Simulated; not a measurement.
Surface dipole of H on the unreconstructed (110) surface of bcc Mo against coverage, at the site 'hollow Mo-Mo-Mo', the lowest in the largest cell among the sites where it stayed whole and in place in three cells or more (slabs this thin don't tell apart sites within some 0.05 eV). Each cell holds one H; the change of the work function counts from the clean slab in the same cell, the adsorption energy from ½ H2(g) (no zero-point or thermal terms).

Calculation: PBE (plane waves to 420 eV, PAW).

Slabs of 4 planes (6.5 Å), the lower half held, dipole-corrected, Fermi-Dirac smearing 0.1 eV, no spin-orbit coupling.

```csv
area an adsorbate A (Å²),k-mesh,Δφ (eV),E_ads (eV),height (Å),moment of the cell (μB)
63.6,4x4,0.01,-0.73,1.11,no spin
28.3,6x6,0.00,-0.75,1.09,no spin
14.1,6x12,0.03,-0.75,1.07,no spin
```

All shifts of the work function are under 0.15 eV, near what meshes and slab thickness leave open, so there is no dipole to tell from them.

Topping's model of dipoles that weaken each other is not fitted: it wants three cells n × n with a clear dipole that keeps its sign and shrinks with coverage.

Binding. From the thinnest to the densest layer E_ads moves by -0.02 eV: the two ends are alike, and the rows between don't fall in order. The slabs are thin and the meshes differ from cell to cell, which leaves some hundredths of an eV open.
